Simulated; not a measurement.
Electronic density of states of amorphous silicon (Si80), density 2.41 g/cm³, on a 2×2×2 Γ-centred mesh with a Gaussian width of 0.1 eV; energies count from the Fermi level. Cell and mesh are small, so fine structure isn't converged. These are PBE, scalar-relativistic without spin-orbit coupling (plane waves to 420 eV, PAW) values and carry that method's errors. Sampling: a 2×2×2 Γ-centred mesh; Fermi-Dirac width 0.05 eV; no spin polarisation. The levels at the Fermi energy are partly filled. A closed spacing in one fast-quenched cell at PBE doesn't show the material to be a metal.

It comes from a melt-quench run on a machine-learned potential (CHGNet), relaxed afterwards by DFT. The hot cell started wider than the set density and was brought back towards it in steps. It is the lowest in DFT energy of 4 quenches. It is a model cell: composition and starting density were chosen by hand, and all elements were melted together. No dispersion term was used. A short ab initio anneal came between quench and relaxation. Its density started from a set value of 2.40 and ended at 2.41 g/cm³. Cooling (nominally 58 K/ps over its main leg) ran many orders faster than in experiment, which tends to leave more defects and strain. Values belong to this one cell and scatter from quench to quench. Volume and shape were free in the relaxation. On a 2×2×2 Γ-centred mesh force components of up to 0.18 eV/Å stay, since the relaxation ran on one k-point at (1/4, 1/4, 1/4).

```tsv
E - EF (eV)	states/(eV atom)
-12.00	0.12
-11.90	0.12
-11.80	0.13
-11.70	0.13
-11.60	0.18
-11.50	0.25
-11.40	0.21
-11.30	0.19
-11.20	0.20
-11.10	0.19
-11.00	0.17
-10.90	0.16
-10.80	0.16
-10.70	0.19
-10.60	0.21
-10.50	0.26
-10.40	0.30
-10.30	0.31
-10.20	0.30
-10.10	0.28
-10.00	0.26
-9.90	0.22
-9.80	0.22
-9.70	0.28
-9.60	0.33
-9.50	0.30
-9.40	0.27
-9.30	0.30
-9.20	0.26
-9.10	0.25
-9.00	0.25
-8.90	0.29
-8.80	0.30
-8.70	0.27
-8.60	0.27
-8.50	0.25
-8.40	0.25
-8.30	0.29
-8.20	0.30
-8.10	0.30
-8.00	0.30
-7.90	0.28
-7.80	0.27
-7.70	0.25
-7.60	0.23
-7.50	0.20
-7.40	0.21
-7.30	0.27
-7.20	0.29
-7.10	0.25
-7.00	0.22
-6.90	0.26
-6.80	0.30
-6.70	0.29
-6.60	0.28
-6.50	0.26
-6.40	0.28
-6.30	0.32
-6.20	0.31
-6.10	0.25
-6.00	0.27
-5.90	0.31
-5.80	0.33
-5.70	0.31
-5.60	0.29
-5.50	0.30
-5.40	0.27
-5.30	0.24
-5.20	0.27
-5.10	0.31
-5.00	0.29
-4.90	0.28
-4.80	0.33
-4.70	0.38
-4.60	0.33
-4.50	0.33
-4.40	0.37
-4.30	0.38
-4.20	0.38
-4.10	0.44
-4.00	0.43
-3.90	0.45
-3.80	0.49
-3.70	0.47
-3.60	0.47
-3.50	0.50
-3.40	0.50
-3.30	0.50
-3.20	0.49
-3.10	0.48
-3.00	0.40
-2.90	0.47
-2.80	0.56
-2.70	0.56
-2.60	0.55
-2.50	0.54
-2.40	0.50
-2.30	0.52
-2.20	0.56
-2.10	0.57
-2.00	0.61
-1.90	0.59
-1.80	0.53
-1.70	0.52
-1.60	0.49
-1.50	0.48
-1.40	0.50
-1.30	0.50
-1.20	0.43
-1.10	0.40
-1.00	0.43
-0.90	0.41
-0.80	0.40
-0.70	0.35
-0.60	0.26
-0.50	0.24
-0.40	0.22
-0.30	0.21
-0.20	0.26
-0.10	0.27
0.00	0.24
0.10	0.20
0.20	0.18
0.30	0.23
0.40	0.25
0.50	0.26
0.60	0.33
0.70	0.35
0.80	0.37
0.90	0.42
1.00	0.48
1.10	0.45
1.20	0.45
1.30	0.49
1.40	0.50
1.50	0.47
```
